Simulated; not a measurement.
Start from SiO2 (space group P3_221, No. 154; a = 4.8658 Å, c = 5.3652 Å).

All numbers come from an electronic-structure code, LDA, PAW, cutoff 420 eV, no SOC.

Base values:

The smallest direct gap is 6.12 eV and the pressure comes out as 0.00 GPa.

The change: an isotropic linear strain of +0.75 %; the atoms relax in the strained cell.

Question: Estimate the effect on the energy relative to the base, smallest direct gap, mean deformation potential ΔEg/Δln V of the fundamental (indirect) gap and pressure.

Answer: The energy goes up by 0.6 meV/atom; the smallest direct gap drops by 0.05 eV (6.12 eV → 6.07 eV); the mean deformation potential ΔEg/Δln V of the fundamental gap (indirect, K to Γ, 5.83 eV → 5.76 eV) is -3.1 eV; the pressure (mean of the normal stresses, compression positive) goes from zero to -0.73 GPa.

Stability against distortions was not tested.
